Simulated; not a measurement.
A relaxation of the atoms of a (100) slab of AlN (cut from a parent of space group no. 186; 24 atoms in the cell) with the program.

Method of the run: PBE, PAW files (plane waves).

The input file:

Input:
```yaml
crystal:
  lattice:
    - [3.147955, 0.000000, 0.000000]
    - [0.000000, 10.305598, 0.000000]
    - [0.000000, 0.000000, 17.269900]
  atoms:
    - { symbol: Al, position: [0.584932, 0.001631, 0.345591] }
    - { symbol: Al, position: [0.602237, 0.512097, 0.335702] }
    - { symbol: Al, position: [0.106768, 0.736733, 0.287184] }
    - { symbol: Al, position: [0.075799, 0.264690, 0.389707] }
    - { symbol: Al, position: [0.095344, -0.011443, 0.503160] }
    - { symbol: Al, position: [0.105255, 0.490063, 0.496696] }
    - { symbol: Al, position: [0.585376, 0.748304, 0.453820] }
    - { symbol: Al, position: [0.595090, 0.239684, 0.548115] }
    - { symbol: Al, position: [0.606169, -0.001813, 0.659209] }
    - { symbol: Al, position: [0.578915, 0.506414, 0.659150] }
    - { symbol: Al, position: [0.083718, 0.762899, 0.612286] }
    - { symbol: Al, position: [0.064791, 0.247233, 0.711982] }
    - { symbol: N, position: [0.620374, 0.810009, 0.341157] }
    - { symbol: N, position: [0.571012, 0.323525, 0.349219] }
    - { symbol: N, position: [0.060070, 0.576349, 0.290419] }
    - { symbol: N, position: [0.062426, 0.065912, 0.399663] }
    - { symbol: N, position: [0.069136, 0.813250, 0.497808] }
    - { symbol: N, position: [0.067093, 0.304932, 0.497390] }
    - { symbol: N, position: [0.568355, 0.554099, 0.452676] }
    - { symbol: N, position: [0.564677, 0.070300, 0.553220] }
    - { symbol: N, position: [0.595642, 0.814421, 0.661629] }
    - { symbol: N, position: [0.550496, 0.307168, 0.653956] }
    - { symbol: N, position: [0.058431, 0.552019, 0.592021] }
    - { symbol: N, position: [0.127890, 0.065303, 0.708227] }
basis:
  ecutwfc: 420.0
kpoints:
  mp_grid:
    grid: [7, 2, 1]
hamiltonian:
  xc: pbe
  pseudopotentials:
    paw: { folder: ./paw }
    kind: paw
scf:
  occupations:
    method: cold
    width: 0.2
  convergence:
    dr2_threshold: 1.0e-03 eV
relax:
  f_tol: 0.03
output:
  forces: true
  eigenvalues: true
  stress: true
```

Output, abridged:

```
   [... SCF lines of the steps left out ...]
relax step   1: F+E_penalty+E_count = -11075.83967201 eV  Δ(F+E_penalty+E_count) = +0.000e0 eV  max|allowed force component| = 5.784e0 eV/Å  Δτ_max = 0.0000 Å  (14 SCF iters, accepted)
density extrapolation: transplant  |δρ|_rms = 5.003e-2 e/Å³  SAD shift = 6.020e-2 e/Å³
Crystal: 24 atoms, lattice volume = 560.262 Å³
Initial density: handed on by an earlier stage of this run
Initial wavefunctions: those handed on with the density
iter 1 solved again at ethr=1.95e-3 eV; its pass at ethr=3.10e-3 eV (dr2=1.87e0 eV) is discarded
   [... lines left out ...]
preconditioner: auto → Resta (q_TF=auto, 2.033 Å⁻¹)
preconditioner: auto → LDOS
Free energy (F): -11075.839672 eV
Fermi energy:    1.140873 eV
   [... lines left out ...]
Error: did not converge after 100 iterations: dr2 = 1.75e-2 (threshold 1.00e-3), under the density mixer `msr1`, which `scf.mixing.algorithm: auto` chose by the deck's other keys (type `scf.mixing.algorithm: msr1` to keep it); raise `scf.max_iter`, which need not help a stalled SCF, or adjust the mixing (`scf.mixing`) or, under a smearing, its width (`scf.occupations.width`, in either direction: another width is another result); this run sums exchange and correlation on more points than the dense box has (`basis.xc_grid`), where a deck that converges on the dense box may not converge: try another level (where the key is left out runs that use forces, runs that use the stress, [...]
```

The relaxation ended unconverged. 

The starting cell was generated: these elements placed on a structure prototype, without a prior relaxation; it need not be a known phase or ordering of this composition. The slab is cut from that crystal, and its faces start unrelaxed. Its atoms were displaced at random. For this run, on top of that: atoms moved at random.

Cost on one core of a shared machine: roughly 3 min.
